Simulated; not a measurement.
Input:

```
CELL_PARAMETERS angstrom
     -0.12038     2.84361     2.84361
      2.84361    -0.12038     2.84361
      2.84361     2.84361    -0.12038
ATOMIC_POSITIONS crystal
  Ge 0.99689 0.99689 0.99689
  Ge 0.25311 0.25311 0.25311
```

The numbers are results of HSE06, rigid bands (plane waves, PAW, scalar-relativistic), not measurements. Condition of this run: biaxial stress in (111) of -5.6 GPa (compression positive) (the target of the relaxation). How the cell was made: cell and atoms relaxed with PBEsol, then loaded as said.

Question: Is this a good metal at this level?

Answer: No. No gap is resolved, and few carriers conduct, as in a semimetal or a zero-gap semiconductor. N(E_F) = 0.046 states/eV a cell at 300 K and the Drude plasma energy along each Cartesian axis is 1.03 eV, several times under that of a simple or noble metal.

Both values are rough: the bands come from a 6 × 6 × 6 k-mesh, which is coarse for the small pockets of a nearly gapless crystal. That few carriers conduct doesn't hang on them.

Spin-orbit coupling is left out; it can open or close a small gap.
